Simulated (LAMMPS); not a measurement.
Consider Mo (bcc), 250 atoms, at 1740 K and 5 GPa, heated as the crystal in molecular dynamics.

Level of theory: MD with a machine-learned potential, pair style snap, file Mo_Zuo_JPCA2020.snap, run in LAMMPS.

**Question.** Give g(r) against r (Å) as the simulation yields it.

**Answer.** State found: crystal; no diffusion seen in 9.0 ps.
| r (Å) | g(r) |
|---|---|
| 2.220 | 0.000 |
| 2.260 | 0.007 |
| 2.300 | 0.010 |
| 2.340 | 0.046 |
| 2.380 | 0.168 |
| 2.420 | 0.292 |
| 2.460 | 0.642 |
| 2.500 | 1.03 |
| 2.540 | 1.61 |
| 2.580 | 2.15 |
| 2.620 | 2.77 |
| 2.660 | 3.28 |
| 2.700 | 3.55 |
| 2.740 | 3.60 |
| 2.780 | 3.28 |
| 2.820 | 3.04 |
| 2.860 | 2.72 |
| 2.900 | 2.40 |
| 2.940 | 2.06 |
| 2.980 | 1.91 |
| 3.020 | 2.06 |
| 3.060 | 2.04 |
| 3.100 | 2.12 |
| 3.140 | 2.01 |
| 3.180 | 2.02 |
| 3.220 | 1.88 |
| 3.260 | 1.52 |
| 3.300 | 1.34 |
| 3.340 | 1.03 |
| 3.380 | 0.727 |
| 3.420 | 0.500 |
| 3.460 | 0.348 |
| 3.500 | 0.213 |
| 3.540 | 0.133 |
| 3.580 | 0.067 |
| 3.620 | 0.053 |
| 3.660 | 0.025 |
| 3.700 | 0.011 |
| 3.740 | 0.006 |
| 3.780 | 0.005 |
| 3.820 | 0.003 |
| 3.860 | 0.007 |
| 3.900 | 0.007 |
| 3.940 | 0.008 |
| 3.980 | 0.019 |
| 4.020 | 0.057 |
| 4.060 | 0.068 |
| 4.100 | 0.123 |
| 4.140 | 0.250 |
| 4.180 | 0.395 |
| 4.220 | 0.523 |
| 4.260 | 0.752 |
| 4.300 | 0.994 |
| 4.340 | 1.30 |
| 4.380 | 1.51 |
| 4.420 | 1.68 |
| 4.460 | 1.74 |
| 4.500 | 1.76 |
| 4.540 | 1.70 |
| 4.580 | 1.46 |
| 4.620 | 1.24 |
| 4.660 | 1.04 |
| 4.700 | 0.784 |
| 4.740 | 0.574 |
| 4.780 | 0.468 |
| 4.820 | 0.359 |
| 4.860 | 0.360 |
| 4.900 | 0.390 |
| 4.940 | 0.508 |
| 4.980 | 0.754 |
| 5.020 | 1.08 |
| 5.060 | 1.36 |
| 5.100 | 1.78 |
| 5.140 | 2.17 |
| 5.180 | 2.50 |
| 5.220 | 2.60 |
| 5.260 | 2.83 |
| 5.300 | 2.84 |
| 5.340 | 2.75 |
| 5.380 | 2.60 |
| 5.420 | 2.33 |
| 5.460 | 2.05 |
| 5.500 | 1.76 |
| 5.540 | 1.39 |
| 5.580 | 1.16 |
| 5.620 | 0.898 |
| 5.660 | 0.638 |
| 5.700 | 0.471 |
| 5.740 | 0.327 |
| 5.780 | 0.239 |
| 5.820 | 0.142 |
| 5.860 | 0.104 |
| 5.900 | 0.073 |
| 5.940 | 0.070 |
| 5.980 | 0.071 |
| 6.020 | 0.079 |
| 6.060 | 0.126 |
| 6.100 | 0.156 |
| 6.140 | 0.221 |
| 6.180 | 0.283 |
| 6.220 | 0.338 |

Caution: a run this short can hold a crystal over, or a liquid under, the potential's own melting point, which these runs don't give.
